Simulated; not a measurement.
Start of a relaxation of (LiBr)8/(NaCl)12 rock salt (110) superlattice on LiBr:

```xyz
40
Lattice="3.8962 0.0000 0.0000 0.0000 5.5100 0.0000 0.0000 0.0000 40.3320" Properties=species:S:1:pos:R:3 pbc="T T T"
Li     0.0000     0.0000     0.0000
Br     0.0000     2.7550     0.0000
Li     1.9481     2.7550     1.9481
Br     1.9481     0.0000     1.9481
Li     0.0000     0.0000     3.8962
Br     0.0000     2.7550     3.8962
Li     1.9481     2.7550     5.8442
Br     1.9481     0.0000     5.8442
Li     0.0000     0.0000     7.7923
Br     0.0000     2.7550     7.7923
Li     1.9481     2.7550     9.7404
Br     1.9481     0.0000     9.7404
Li     0.0000     0.0000    11.6885
Br     0.0000     2.7550    11.6885
Li     1.9481     2.7550    13.6365
Br     1.9481     0.0000    13.6365
Na     0.0000     0.0000    15.6417
Cl     0.0000     2.7550    15.6417
Na     1.9481     2.7550    17.7040
Cl     1.9481     0.0000    17.7040
Na     0.0000     0.0000    19.7663
Cl     0.0000     2.7550    19.7663
Na     1.9481     2.7550    21.8286
Cl     1.9481     0.0000    21.8286
Na     0.0000     0.0000    23.8908
Cl     0.0000     2.7550    23.8908
Na     1.9481     2.7550    25.9531
Cl     1.9481     0.0000    25.9531
Na     0.0000     0.0000    28.0154
Cl     0.0000     2.7550    28.0154
Na     1.9481     2.7550    30.0777
Cl     1.9481     0.0000    30.0777
Na     0.0000     0.0000    32.1399
Cl     0.0000     2.7550    32.1399
Na     1.9481     2.7550    34.2022
Cl     1.9481     0.0000    34.2022
Na     0.0000     0.0000    36.2645
Cl     0.0000     2.7550    36.2645
Na     1.9481     2.7550    38.3268
Cl     1.9481     0.0000    38.3268
```

Method: PBE (plane waves to 420 eV, PAW). Spin–orbit coupling is left out. Its k-point mesh 6×5×1, Fermi–Dirac width 0.01 eV.

Held fixed: cell quantities a, b, angles; free forces relaxed under 0.02 eV/Å.

Problem. What does it relax into, and how much energy is released?

Solution. The energy falls by 0.087 eV, and the end has space group Pmmn, which the start had and the run cannot lower.

```xyz
40
Lattice="3.8962 0.0000 0.0000 0.0000 5.5100 0.0000 0.0000 0.0000 40.3732" Properties=species:S:1:pos:R:3 pbc="T T T"
Li     0.0000     0.0000    -0.0610
Br     0.0000     2.7550     0.0741
Li     1.9481     2.7550     1.9830
Br     1.9481     0.0000     1.9306
Li     0.0000     0.0000     3.8860
Br     0.0000     2.7550     3.9172
Li     1.9481     2.7550     5.8635
Br     1.9481     0.0000     5.8426
Li     0.0000     0.0000     7.7870
Br     0.0000     2.7550     7.8079
Li     1.9481     2.7550     9.7645
Br     1.9481     0.0000     9.7333
Li     0.0000     0.0000    11.6675
Br     0.0000     2.7550    11.7200
Li     1.9481     2.7550    13.7115
Br     1.9481     0.0000    13.5764
Na     0.0000     0.0000    15.7257
Cl     0.0000     2.7550    15.5832
Na     1.9481     2.7550    17.6860
Cl     1.9481     0.0000    17.7546
Na     0.0000     0.0000    19.8061
Cl     0.0000     2.7550    19.7700
Na     1.9481     2.7550    21.8399
Cl     1.9481     0.0000    21.8593
Na     0.0000     0.0000    23.9212
Cl     0.0000     2.7550    23.9100
Na     1.9481     2.7550    25.9752
Cl     1.9481     0.0000    25.9830
Na     0.0000     0.0000    28.0485
Cl     0.0000     2.7550    28.0407
Na     1.9481     2.7550    30.1025
Cl     1.9481     0.0000    30.1137
Na     0.0000     0.0000    32.1838
Cl     0.0000     2.7550    32.1644
Na     1.9481     2.7550    34.2177
Cl     1.9481     0.0000    34.2537
Na     0.0000     0.0000    36.3377
Cl     0.0000     2.7550    36.2692
Na     1.9481     2.7550    38.2980
Cl     1.9481     0.0000    38.4405
```
